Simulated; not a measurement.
Starting structure for S on the 1x1 (0001) surface of hexagonal WC (cut with top plane W), one in a 2x2 cell, started at the site 'bridge W-W (span 2.9 Å)'.

Host crystal: hexagonal WC, a metal or without a clear band gap (PBE).

```yaml
crystal:
  lattice:
    - [5.84411, 0.00000, 0.00000]
    - [-2.92206, 5.06115, 0.00000]
    - [0.00000, 0.00000, 28.00000]
  atoms:
    - { symbol: W, position: [0.00000, 0.00000, 0.34912] }
    - { symbol: W, position: [0.00000, 0.50000, 0.34912] }
    - { symbol: W, position: [0.50000, 0.00000, 0.34912] }
    - { symbol: W, position: [0.50000, 0.50000, 0.34912] }
    - { symbol: C, position: [0.33333, 0.16667, 0.39763] }
    - { symbol: C, position: [0.33333, 0.66667, 0.39763] }
    - { symbol: C, position: [0.83333, 0.16667, 0.39763] }
    - { symbol: C, position: [0.83333, 0.66667, 0.39763] }
    - { symbol: W, position: [0.00000, 0.00000, 0.44911] }
    - { symbol: W, position: [0.00000, 0.50000, 0.44911] }
    - { symbol: W, position: [0.50000, 0.00000, 0.44911] }
    - { symbol: W, position: [0.50000, 0.50000, 0.44911] }
    - { symbol: C, position: [0.33333, 0.16667, 0.50000] }
    - { symbol: C, position: [0.33333, 0.66667, 0.50000] }
    - { symbol: C, position: [0.83333, 0.16667, 0.50000] }
    - { symbol: C, position: [0.83333, 0.66667, 0.50000] }
    - { symbol: W, position: [0.00000, 0.00000, 0.55089] }
    - { symbol: W, position: [0.00000, 0.50000, 0.55089] }
    - { symbol: W, position: [0.50000, 0.00000, 0.55089] }
    - { symbol: W, position: [0.50000, 0.50000, 0.55089] }
    - { symbol: C, position: [0.33333, 0.16667, 0.60237] }
    - { symbol: C, position: [0.33333, 0.66667, 0.60237] }
    - { symbol: C, position: [0.83333, 0.16667, 0.60237] }
    - { symbol: C, position: [0.83333, 0.66667, 0.60237] }
    - { symbol: W, position: [0.00000, 0.00000, 0.65088] }
    - { symbol: W, position: [0.00000, 0.50000, 0.65088] }
    - { symbol: W, position: [0.50000, 0.00000, 0.65088] }
    - { symbol: W, position: [0.50000, 0.50000, 0.65088] }
    - { symbol: S, position: [0.50000, 0.25000, 0.73374] }
```

All values below come from PBE (plane waves to 420 eV, PAW).

Model: 29-atom slab, 8.4 Å thick at the start under the adsorbate (thin: gaps and levels are the slab's own), 6x6x1 mesh, Fermi-Dirac 0.1 eV, dipole correction, 12 atoms held, the rest relaxed; held to the start's symmetry, so lower structures may exist; no spin, no spin-orbit, no U, no dispersion correction. Held atoms (counted from 1): 1, 2, 3, 4, 5, 6, 7, 8, 9, 10, 11, 12.

Q: Which atoms move most when this structure relaxes, how far, and what energy is gained?

A: the energy falls by 2.10 eV. At the end it is bonded to 3 W. In PBE it is, or lies within 0.03 eV of, the lowest of the starts that converged. Moves over a fifth of the largest (Å, atoms counted from 1):

| atom | Δx | Δy | Δz |
|---|---|---|---|
| S29 | -0.73 | -0.42 | -0.60 |

Path of the relaxation:

```
step  E − E_final (eV)  largest force component (eV/Å)
----  ----------------  ------------------------------
1                2.100                           3.859
2                1.228                           2.809
3                0.783                           0.907
4                0.515                           0.987
6                0.071                           0.489
7                0.000                           0.039
8                0.000                           0.040
9                0.000                           0.018
```
